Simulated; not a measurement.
# BeS: band gap against strain

BeS (zinc blende, F-43m, 14.492 Å³/atom at rest) under an equal strain ε in the (001) plane with the normal axis free, as in a coherent film. PBE in a plane-wave DFT program (PAW, default set), 420 eV, 12×12×12 Γ-centred mesh, Fermi-Dirac smearing 0.05 eV; ions are relaxed within the symmetry of each cell. Gaps are the smallest over the k-mesh and a band path, without spin-orbit coupling; in all rows the valence edge lies at Γ and the conduction edge at about 1.3 Å⁻¹ from Γ.

Here s stands for strain and Eg for gap.

```csv
strain (%),gap (eV)
0.00,3.15
0.50,3.08
1.00,3.02
1.50,2.97
3.00,?
```

Fit Eg of the 4 rows that show it with a straight line. Means: s 0.75000, Eg 3.055. About the means, the sum of products is -0.15000 and the sum of squares of s is 1.2500; the slope is their ratio. Least squares gives Eg = 3.145 - 0.1200·s. Residuals (row less fit): 0.005, -0.005, -0.005, 0.005; standard error 0.007 (degrees of freedom: 2). Over these rows the gap moves by -12 ± 0.6 eV per unit strain.

Problem. What does the fit predict for Eg at s = 3.00, and how far is the calculated value from it?

Solution. Eg = 3.145 - 0.1200 × 3.0 = 2.785 eV. The calculation gives 2.81 eV, 0.025 eV above the prediction (7.4 % of the range of Eg in the table). The row lies outside the fitted rows, so this is an extrapolation. From the scatter of the fitted rows alone, a prediction at this place has a standard error of 0.016 eV, so the miss is 1.6 times that.

Rows are the converged runs of the series near zero and its far end; series whose fitted rows scatter by over a few per cent of the range, as at a crossing or softening among them, aren't shown in this form. Most that stay on the fit to the last digits aren't either.
